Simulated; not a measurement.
**Response to strain in InPd**

Consider InPd in the CsCl type structure (space group Pm-3m, No. 221; a = 3.306 Å; relaxed with 0.1 eV smearing). Axes: x, y, z lie along the cube axes.

Strains are applied to the cell and any free atomic positions relax.

Method: PBE (PAW; 420 eV plane waves; without spin-orbit coupling).

Notes on the quantities. pressure: mean of the normal stresses, compression positive; energy relative to the base: free energy F.

```tsv
variant	pressure	energy relative to the base	shortest interatomic distance
base	0.0 GPa	0 meV/atom	2.863 Å
uniaxial strain ε_zz = −3.00 %	3.7 GPa	+7.0 meV/atom	2.835 Å
uniaxial strain ε_zz = −2.50 %	3.0 GPa	+4.8 meV/atom	2.840 Å
uniaxial strain ε_zz = −2.00 %	2.4 GPa	+3.0 meV/atom	2.844 Å
uniaxial strain ε_zz = −0.50 %	0.6 GPa	+0.2 meV/atom	2.859 Å
uniaxial strain ε_zz = +1.00 %	[?]	[?]	[?]
uniaxial strain ε_zz = +1.50 %	-1.6 GPa	+1.5 meV/atom	2.878 Å
uniaxial strain ε_zz = +2.00 %	-2.1 GPa	+2.7 meV/atom	2.883 Å
uniaxial strain ε_zz = +2.50 %	-2.5 GPa	+4.2 meV/atom	2.887 Å
uniaxial strain ε_zz = +3.00 %	-3.0 GPa	+6.0 meV/atom	2.892 Å
```

Q: Fill in the withheld entries from the trend.

A: 
- uniaxial strain ε_zz = +1.00 %, pressure: -1.1 GPa
- uniaxial strain ε_zz = +1.00 %, energy relative to the base: +0.7 meV/atom
- uniaxial strain ε_zz = +1.00 %, shortest interatomic distance: 2.873 Å

No phonon test of stability was made. All final runs are without spin polarisation.
